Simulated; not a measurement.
**Element substitutions in Cu3N**

The reference is Cu3N (space group Pm-3m, No. 221; a = 3.7649 Å).

Each row replaces one element on all its sites; cell and atoms are relaxed.

Computed with an electronic-structure code, PBEsol, PAW, cutoff 420 eV, without spin-orbit coupling.

### Question
Only one of these has a band gap. Which?
A) Cu → Zn
B) N → P
C) Cu → Ga
D) N → I

### Answer
B, N → P. Computed: N → I: zero; Cu → Zn: zero; N → P: 0.39 eV; Cu → Ga: zero

No phonon test of stability was made. As relaxed here, Cu3I, Zn3N, Cu3P and Ga3N are hypothetical phases, not in the database extracts checked. All final runs are without spin polarisation. An odd electron count without spin: Zn3N. Zn3N has a high density of states at the Fermi level and may be magnetic at this level. Gaps under 0.05 eV, about the width of the smearing, are given as zero. The zero or small gap of Cu3N can change with the level of theory.
